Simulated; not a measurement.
The band gap in a series of structures.

Cell A: BeS (zinc blende, F-43m), 2 atoms in the cell, k-point mesh 12×12×12 on the run's own vectors.
```
BeS
1.0
    0.00000     2.43803     2.43803
    2.43803     0.00000     2.43803
    2.43803     2.43803     0.00000
Be S
1 1
Direct
  0.00000   0.00000   0.00000
  0.25000   0.25000   0.25000
```

Cell B: BeS (wurtzite, P6₃mc), 4 atoms in the cell; this is a structure built by hand that this text hasn't matched to a measured one, k-point mesh 12×12×6 on the run's own vectors.
```
CELL_PARAMETERS angstrom
      3.43934     0.00000     0.00000
     -1.71967     2.97855     0.00000
      0.00000     0.00000     5.66718
ATOMIC_POSITIONS crystal
  Be 0.33333 0.66667 0.99956
  S  0.66667 0.33333 0.12544
  Be 0.66667 0.33333 0.49956
  S  0.33333 0.66667 0.62544
```

Cell C: BeS (P6₃/mmc), 4 atoms in the cell; this is a structure built by hand that this text hasn't matched to a measured one, k-point mesh 12×12×8 on the run's own vectors.
```yaml
crystal:
  lattice:
    - [3.46026, 0.00000, 0.00000]
    - [-1.73013, 2.99667, 0.00000]
    - [0.00000, 0.00000, 7.71565]
  atoms:
    - { symbol: Be, position: [0.33333, 0.66667, 0.25000] }
    - { symbol: S, position: [0.33333, 0.66667, 0.75000] }
    - { symbol: Be, position: [0.66667, 0.33333, 0.75000] }
    - { symbol: S, position: [0.66667, 0.33333, 0.25000] }
```

Cell D: BeS (rock salt, Fm-3m), 2 atoms in the cell; this is a structure built by hand that this text hasn't matched to a measured one, k-point mesh 14×14×14 on the run's own vectors.
```xyz
2
Lattice="0.0000 2.3145 2.3145 2.3145 0.0000 2.3145 2.3145 2.3145 0.0000" Properties=species:S:1:pos:R:3 pbc="T T T"
Be     0.0000     0.0000     0.0000
S      2.3145     2.3145     2.3145
```

Plane-wave PAW calculations with the program, its default PAW set, cutoff 420 eV, 500 eV for r2SCAN. The structures are at rest with PBE; other levels are single points on them. HSE06 runs on coarser k-point meshes, its gaps mended by the PBE difference between the two meshes. Neutral cells; Fermi-Dirac smearing of at most 0.05 eV in the solids, energies taken to zero width. The lattices are those relaxed with PBE, so at other levels the solids can be strained, which adds to the spread. A dispersion term ran beside these levels; it doesn't touch the electrons. Gaps are highest filled to lowest empty Kohn-Sham level on the run's k-point mesh, states of defects and surfaces included; edges off the mesh make the true gap smaller, and under 0.08 eV counts as none.

Task: What does r2SCAN give for the band gap of each cell (eV)?

Result: 
```
system           r2SCAN
------  ---------------
A       3.60 (indirect)
B       4.11 (indirect)
C       4.60 (indirect)
D       1.33 (indirect)
```

With r2SCAN the value is lowest for D and highest for C.

Task: How do the other levels compare?

Result: 
```
cell              PBE  HSE06
----  ---------------  -----
A     3.15 (indirect)   4.11
B     3.71 (indirect)   4.68
C     4.10 (indirect)   5.19
D     0.97 (indirect)   1.74
```

With PBE the value is lowest for D and highest for C. With HSE06 the value is lowest for D and highest for C.
